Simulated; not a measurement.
**tetragonal CuAl2 (1 0 0) on wurtzite AlN (1 0 0) (film strained to the substrate, started from cuts of the bulks and a machine-learned relaxation; slabs Al20N20 and Al16Cu8, which can lie off the formulas)**

A periodic stack without vacuum, tetragonal CuAl2 (1 0 0) on wurtzite AlN (1 0 0) (film strained to the substrate, started from cuts of the bulks and a machine-learned relaxation; slabs Al20N20 and Al16Cu8, which can lie off the formulas): substrate slab Al20N20, film Al16Cu8, surface cells [[0, -1], [2, 0]] and [[0, -1], [1, 0]], film strained by +2.8 and +3.4 %, outermost planes AlN/AlN and Al/Al as cut, which need not be the usual terminations and can put a slab off its formula.

The start was prepared with a machine-learned potential, and the result is one local minimum, with the in-plane cell held and forces under 0.04 eV/Å; the film can end far from its bulk form.

Calculation: PBE (plane waves to 420 eV, PAW). No spin–orbit coupling; the runs are not spin-polarised; PBE gaps are too small against experiment. Its k-point mesh 5×4×1, Fermi–Dirac width 0.05 eV.

```
Quantity                                                                                    Value
--------------------------------------------------------------------------------  ---------------
interface area                                                                            31.4 Å²
period                                                                                    25.51 Å
heights between the nearest atoms of the two slabs at the two interfaces          1.79 and 1.83 Å
Al–Cu contacts across the interfaces within 1.22 times the sum of covalent radii   5, mean 2.77 Å
Al–Al contacts across the interfaces within 1.22 times the sum of covalent radii   3, mean 2.76 Å
Al–N contacts across the interfaces within 1.22 times the sum of covalent radii    2, mean 1.91 Å
Cu–N contacts across the interfaces within 1.22 times the sum of covalent radii    2, mean 2.12 Å
hole barrier (PBE)                                                                        1.97 eV
electron barrier (PBE)                                                                    2.06 eV
```

```yaml
crystal:
  lattice:
    - [5.01869, 0.00029, 0.01050]
    - [0.00069, 6.26088, -0.01208]
    - [-1.58599, 2.58067, 25.49859]
  atoms:
    - { symbol: Al, position: [0.56686, 0.21704, 0.06191] }
    - { symbol: Al, position: [0.56634, 0.72268, 0.06382] }
    - { symbol: Al, position: [0.05986, 0.47906, 0.03151] }
    - { symbol: Al, position: [0.04857, 0.98000, 0.02699] }
    - { symbol: N, position: [0.18674, 0.21383, 0.06402] }
    - { symbol: N, position: [0.18681, 0.71753, 0.06386] }
    - { symbol: N, position: [0.68052, 0.48722, 0.02914] }
    - { symbol: N, position: [0.67278, 0.98089, 0.02929] }
    - { symbol: Al, position: [0.59859, 0.92621, 0.16976] }
    - { symbol: Al, position: [0.59827, 0.42491, 0.16976] }
    - { symbol: Al, position: [0.08656, 0.18786, 0.13502] }
    - { symbol: Al, position: [0.08651, 0.68944, 0.13502] }
    - { symbol: N, position: [0.21698, 0.92459, 0.17018] }
    - { symbol: N, position: [0.21655, 0.42461, 0.16986] }
    - { symbol: N, position: [0.70552, 0.19056, 0.13386] }
    - { symbol: N, position: [0.70604, 0.68948, 0.13489] }
    - { symbol: Al, position: [0.63083, 0.63234, 0.27609] }
    - { symbol: Al, position: [0.63053, 0.13264, 0.27620] }
    - { symbol: Al, position: [0.11997, 0.89635, 0.24113] }
    - { symbol: Al, position: [0.11975, 0.39638, 0.24085] }
    - { symbol: N, position: [0.24935, 0.63163, 0.27630] }
    - { symbol: N, position: [0.24916, 0.13256, 0.27627] }
    - { symbol: N, position: [0.73833, 0.89708, 0.24075] }
    - { symbol: N, position: [0.73828, 0.39656, 0.24069] }
    - { symbol: Al, position: [0.66268, 0.33994, 0.38239] }
    - { symbol: Al, position: [0.66259, 0.83992, 0.38198] }
    - { symbol: Al, position: [0.15347, 0.60253, 0.34734] }
    - { symbol: Al, position: [0.15253, 0.10444, 0.34729] }
    - { symbol: N, position: [0.28205, 0.33837, 0.38320] }
    - { symbol: N, position: [0.28222, 0.84000, 0.38192] }
    - { symbol: N, position: [0.77145, 0.60375, 0.34704] }
    - { symbol: N, position: [0.77093, 0.10441, 0.34703] }
    - { symbol: Al, position: [0.69191, 0.04599, 0.48773] }
    - { symbol: Al, position: [0.69785, 0.54852, 0.48814] }
    - { symbol: Al, position: [0.18841, 0.31256, 0.45527] }
    - { symbol: Al, position: [0.18750, 0.80632, 0.45301] }
    - { symbol: N, position: [0.31319, 0.04205, 0.48854] }
    - { symbol: N, position: [0.32524, 0.54957, 0.48652] }
    - { symbol: N, position: [0.80713, 0.31058, 0.45335] }
    - { symbol: N, position: [0.80736, 0.81292, 0.45303] }
    - { symbol: Al, position: [0.18326, 0.36227, 0.73789] }
    - { symbol: Al, position: [0.15761, 0.71184, 0.66484] }
    - { symbol: Al, position: [0.68268, 0.70777, 0.73935] }
    - { symbol: Al, position: [0.68389, 0.41468, 0.67042] }
    - { symbol: Cu, position: [0.42386, 0.04188, 0.70289] }
    - { symbol: Cu, position: [0.92043, 0.05058, 0.69258] }
    - { symbol: Al, position: [0.63705, 0.84159, 0.62828] }
    - { symbol: Al, position: [0.73874, 0.22217, 0.58111] }
    - { symbol: Al, position: [0.21002, 0.27912, 0.62809] }
    - { symbol: Al, position: [0.20444, 0.97558, 0.55856] }
    - { symbol: Cu, position: [0.91125, 0.59437, 0.58402] }
    - { symbol: Cu, position: [0.40306, 0.57299, 0.56808] }
    - { symbol: Al, position: [0.16913, 0.31631, 0.93756] }
    - { symbol: Al, position: [0.23846, 0.70536, 0.88777] }
    - { symbol: Al, position: [0.65650, 0.56305, 0.95535] }
    - { symbol: Al, position: [0.68225, 0.25873, 0.88819] }
    - { symbol: Cu, position: [0.48000, 0.96941, 0.95419] }
    - { symbol: Cu, position: [0.97557, 0.95554, 0.92923] }
    - { symbol: Al, position: [0.71962, 0.83371, 0.85100] }
    - { symbol: Al, position: [0.69831, 0.18473, 0.77823] }
    - { symbol: Al, position: [0.19858, 0.13480, 0.84490] }
    - { symbol: Al, position: [0.19010, 0.83836, 0.77653] }
    - { symbol: Cu, position: [0.95690, 0.49759, 0.82161] }
    - { symbol: Cu, position: [0.45437, 0.50396, 0.81515] }
```
